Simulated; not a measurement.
**FeNi3: response to strain**

Consider FeNi$_{3}$ in the Cu3Au type structure (space group Pm-3m, No. 221; a = 3.5143 Å; ferromagnetic; relaxed with 0.1 eV smearing). Axes: x, y, z lie along the cube axes.

Strains are applied to the cell and any free atomic positions relax.

Level of theory: r2SCAN, PAW, cutoff 500 eV, no SOC.

Candidates:
(a) isotropic strain −2.15 %
(b) uniaxial strain ε_xx = −1.00 %
(c) isotropic strain −3.48 %

Notes on the quantities. energy relative to the base: free energy F.

Problem. Order them by energy relative to the base, highest first.

Solution. (c) isotropic strain −3.48 % (+89 meV/atom), (a) isotropic strain −2.15 % (+32 meV/atom), (b) uniaxial strain ε_xx = −1.00 % (+1.0 meV/atom)

The magnetic state is the one reached from the starting moments; the real material's order can differ, and small cells can't hold many antiferromagnetic ones. Stability against distortions was not tested.
